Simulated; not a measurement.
The (115) surface of silicon, 2 pairs of surface atoms bonded, Ge on the surface atoms and those under them, H on every dangling bond (bottom of the slab: built like the top, H on every dangling bond, free)

Level of theory: PBE (plane waves to 420 eV, PAW).

Model: 60-atom slab, 15.3 Å thick at the start with caps and adatoms, 4x3x1 mesh, Fermi-Dirac 0.025 eV, dipole correction, 8 atoms held, the rest relaxed; no symmetry held; no spin, no spin-orbit, no U. It is one candidate, not shown to be the stable structure of the face.

The gap of the slab on its k-mesh is 1.15 eV. The highest filled level below the top vacuum level comes out as 4.79 eV. The energy released by relaxation is 1.89 eV. The cost is around 40 core-minutes (rough).
